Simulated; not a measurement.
wurtzite BeO (0 0 1) on wurtzite AlN (0 0 1) (film strained to the substrate, faces as cut)

A periodic stack without vacuum, wurtzite BeO (0 0 1) on wurtzite AlN (0 0 1) (film strained to the substrate, faces as cut): substrate slab Al18N18, film Be24O24, surface cells [[-1, 1], [-2, -1]] and [[0, 2], [-2, 0]], film strained by 0.0 and 0.0 %, faces Al/N and Be/O as cut (like faces can put a slab off its formula).

The start was prepared with a machine-learned potential, and the result is one local minimum, with the in-plane cell held and forces under 0.04 eV/Å; the film can end far from its bulk form.

Calculation: PBE (plane waves to 420 eV, PAW). Spin–orbit coupling is left out; the runs are not spin-polarised; PBE gaps are too small against experiment. Its k-point mesh 5×5×1, Fermi–Dirac width 0.05 eV.

| Item | Result |
|---|---|
| interface area | 25.5 Å² |
| period | 28.64 Å |
| gaps between the outermost planes at the two interfaces | 0.40 and 0.60 Å |
| Al–O contacts across the interfaces within 1.22 times the sum of covalent radii | 10, mean 1.82 Å |
| Be–N contacts across the interfaces within 1.22 times the sum of covalent radii | 10, mean 1.77 Å |
| two interfaces | unlike, so that offsets are their mean |

```xyz
84
Lattice="5.4216 0.0001 -0.0647 2.7110 4.6952 0.0191 0.7596 -1.1031 28.6214" Properties=species:S:1:pos:R:3 pbc="T T T"
Al     4.1891     1.8969     0.3305
Al     1.6753     0.2160     0.2892
Al     7.3084     3.2246     0.2874
Al     6.2271     1.7435     2.7990
Al     3.5156     0.1749     2.8127
Al     3.5254     3.3265     2.9005
N      4.3884     1.7741     2.1689
N      1.7006     0.1874     2.1670
N      7.1555     3.3064     2.1403
N      6.2505     1.7267     4.6679
N      3.5426     0.1579     4.6821
N      3.5439     3.2957     4.7515
Al     4.4554     1.7148     5.3719
Al     1.7461     0.1593     5.3927
Al     7.1600     3.2837     5.3587
Al     6.2911     1.6930     7.8923
Al     3.5842     0.1259     7.9072
Al     3.5797     3.2521     7.9352
N      4.4782     1.6951     7.2348
N      1.7677     0.1356     7.2568
N      7.1847     3.2628     7.2210
N      6.3147     1.6735     9.7552
N      3.6085     0.1059     9.7698
N      3.6007     3.2272     9.7986
Al     4.5194     1.6623    10.4579
Al     1.8027     0.0917    10.4451
Al     7.2265     3.2303    10.4426
Al     6.3785     1.6155    12.9618
Al     3.6167     0.0797    12.9821
Al     3.6442     3.1979    13.0103
N      4.5492     1.6416    12.3285
N      1.8199     0.0602    12.2943
N      7.2471     3.2154    12.3133
N      6.5748     1.4914    14.8067
N      3.4690     0.1542    14.8360
N      3.6584     3.1724    14.9107
Be     1.7798    -0.1050    15.2924
Be     4.7430    -0.5903    15.4839
Be     2.8449     1.7401    15.3114
Be     5.3279     2.2019    15.5180
Be     3.0574     0.3730    17.6145
Be     5.7622     0.4248    17.6265
Be     4.2903     2.7918    17.6709
Be     7.0745     2.6996    17.6352
O      1.6801    -0.3301    17.2043
O      4.4731    -0.4430    17.1453
O      2.9793     1.9208    17.2099
O      5.6165     2.0266    17.1643
O      3.0563     0.3673    19.3922
O      5.7489     0.3941    19.3572
O      4.3672     2.7388    19.4093
O      7.0879     2.7162    19.3656
Be     1.6919    -0.3993    19.8579
Be     4.4036    -0.4130    19.8318
Be     3.0331     1.9290    19.8680
Be     5.7333     1.9480    19.8469
Be     3.0700     0.3514    22.0578
Be     5.7809     0.3489    22.0305
Be     4.4150     2.6962    22.0673
Be     7.1250     2.6993    22.0408
O      1.7089    -0.4262    21.6064
O      4.4204    -0.4285    21.5717
O      3.0531     1.9196    21.6154
O      5.7643     1.9213    21.5822
O      3.0929     0.3406    23.8068
O      5.8126     0.3220    23.7638
O      4.4335     2.6679    23.8163
O      7.1366     2.6864    23.7806
Be     1.7539    -0.4670    24.2603
Be     4.4605    -0.4463    24.2522
Be     3.0647     1.9047    24.2771
Be     5.7987     1.8737    24.2609
Be     3.1488     0.3460    26.4109
Be     5.9297     0.2427    26.4934
Be     4.4486     2.5985    26.4142
Be     7.0544     2.7235    26.5108
O      1.8332    -0.5209    26.0033
O      4.4912    -0.4307    25.9791
O      3.0439     1.9092    26.0537
O      5.7951     1.8281    25.9873
O      3.2457     0.5072    28.3153
O      6.2352     0.0590    28.1390
O      4.3463     2.4155    28.3208
O      6.7599     2.8849    28.1586
```
